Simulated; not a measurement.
Starting structure for Cl on the 1x1 (110) surface of bcc W, one in a 3x3 cell, started at the site 'hollow W-W-W'.

```
CELL_PARAMETERS angstrom
      8.27303     0.00000     0.00000
     -2.75768     7.79988     0.00000
      0.00000     0.00000    26.00000
ATOMIC_POSITIONS crystal
  W  0.16667 0.16667 0.37289
  W  0.16667 0.50000 0.37289
  W  0.16667 0.83333 0.37289
  W  0.50000 0.16667 0.37289
  W  0.50000 0.50000 0.37289
  W  0.50000 0.83333 0.37289
  W  0.83333 0.16667 0.37289
  W  0.83333 0.50000 0.37289
  W  0.83333 0.83333 0.37289
  W  0.00000 0.00000 0.45653
  W  0.00000 0.33333 0.45653
  W  0.00000 0.66667 0.45653
  W  0.33333 0.00000 0.45653
  W  0.33333 0.33333 0.45653
  W  0.33333 0.66667 0.45653
  W  0.66667 0.00000 0.45653
  W  0.66667 0.33333 0.45653
  W  0.66667 0.66667 0.45653
  W  0.16667 0.16667 0.54347
  W  0.16667 0.50000 0.54347
  W  0.16667 0.83333 0.54347
  W  0.50000 0.16667 0.54347
  W  0.50000 0.50000 0.54347
  W  0.50000 0.83333 0.54347
  W  0.83333 0.16667 0.54347
  W  0.83333 0.50000 0.54347
  W  0.83333 0.83333 0.54347
  W  0.00000 0.00000 0.62711
  W  0.00000 0.33333 0.62711
  W  0.00000 0.66667 0.62711
  W  0.33333 0.00000 0.62711
  W  0.33333 0.33333 0.62711
  W  0.33333 0.66667 0.62711
  W  0.66667 0.00000 0.62711
  W  0.66667 0.33333 0.62711
  W  0.66667 0.66667 0.62711
  Cl 0.12500 0.20833 0.70865
```

These are PBE (plane waves to 420 eV, PAW) values and carry that method's errors.

Model: 37-atom slab, 6.6 Å thick at the start under the adsorbate (thin: gaps and levels are the slab's own), 4x4x1 mesh, Fermi-Dirac 0.1 eV, dipole correction, 18 atoms held, the rest relaxed; start symmetry kept, larger cells not searched; no spin, no spin-orbit, no U, no dispersion correction. Held atoms (counted from 1): 1, 2, 3, 4, 5, 6, 7, 8, 9, 10, 11, 12, 13, 14, 15, 16, 17, 18.

Question: Which atoms move most when this structure relaxes, how far, and what energy is gained?

Answer: the energy falls by 0.20 eV. At the end it is bonded to 3 W. In PBE it is, or lies within 0.03 eV of, the lowest of the starts that converged. Moves over a fifth of the largest (Å, atoms counted from 1):

```json
[
 {"atom": "Cl37", "Δx": "-0.12", "Δy": "0.08", "Δz": "-0.18"},
 {"atom": "W29", "Δx": "-0.05", "Δy": "0.04", "Δz": "0.03"},
 {"atom": "W31", "Δx": "0.04", "Δy": "-0.03", "Δz": "-0.01"}
]
```

Path of the relaxation:

| step | E − E_final (eV) | largest force component (eV/Å) |
|---|---|---|
| 1 | 0.201 | 0.963 |
| 2 | 0.129 | 0.650 |
| 3 | 0.005 | 0.103 |
| 4 | 0.000 | 0.019 |
